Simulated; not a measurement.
**Response to strain in CrAgSe2**

Take CrAgSe2 (space group R3m, No. 160; ferromagnetic) as the base.

```
CELL_PARAMETERS angstrom
      1.84057     1.06265     6.89271
     -1.84057     1.06265     6.89271
      0.00000    -2.12531     6.89271
ATOMIC_POSITIONS crystal
  Cr 0.99961 0.99961 0.99961
  Ag 0.84995 0.84995 0.84995
  Se 0.72895 0.72895 0.72895
  Se 0.26570 0.26570 0.26570
```

Cartesian axes are those of the cell as printed.

Strains are applied to the cell and any free atomic positions relax; under biaxial strain the out-of-plane vector relaxes too.

All numbers come from PBEsol/PAW, no spin-orbit coupling.

```csv
variant,band gap,gap character,smallest direct gap,shortest interatomic distance
base,0.31 eV,"indirect, L–Γ (77 % along) → k = (0.200, 0.200, -1/2) in the run's primitive reciprocal basis",0.65 eV,2.489 Å
"biaxial strain +0.96 %, plane normal [001], relaxed out of plane",0.33 eV,"indirect, k = (0, 0.100, 0) in the run's primitive reciprocal basis → k = (0, 0.300, 0.200) in the run's primitive reciprocal basis",0.62 eV,2.498 Å
"biaxial strain +2.06 %, plane normal [001], relaxed out of plane",0.36 eV,"indirect, k = (0, 0.100, 0) in the run's primitive reciprocal basis → k = (0, 0.300, 0.200) in the run's primitive reciprocal basis",0.59 eV,2.503 Å
isotropic strain −1.03 %,0.33 eV,"indirect, L–Γ (77 % along) → k = (0.200, 0.200, -1/2) in the run's primitive reciprocal basis",0.68 eV,2.468 Å
uniaxial strain ε_xx = +0.48 %,0.30 eV,"indirect, Γ–C (13 % along) → k = (0.200, -1/2, 0.200) in the run's primitive reciprocal basis",0.64 eV,2.490 Å
tensor shear ε_xy = +0.69 %,0.26 eV,"indirect, k = (0.100, 0, 0) in the run's primitive reciprocal basis → k = (-1/2, 0.200, 0.200) in the run's primitive reciprocal basis",0.63 eV,2.486 Å
```

The magnetic state is the one reached from the starting moments; the real material's order can differ, and small cells can't hold many antiferromagnetic ones. Stability against distortions was not tested. The zero or small gap of CrAgSe2 under uniaxial strain ε_xx = +0.48 % and CrAgSe2 under tensor shear ε_xy = +0.69 % can change with the level of theory. Labels are those of the standard path for the cell's own space group. The two biaxial runs use a different choice of primitive cell from the one printed, so their k coordinates can't be compared directly with those of the other rows: the conduction band minimum is at an equivalent point in the base and in both biaxial cells.
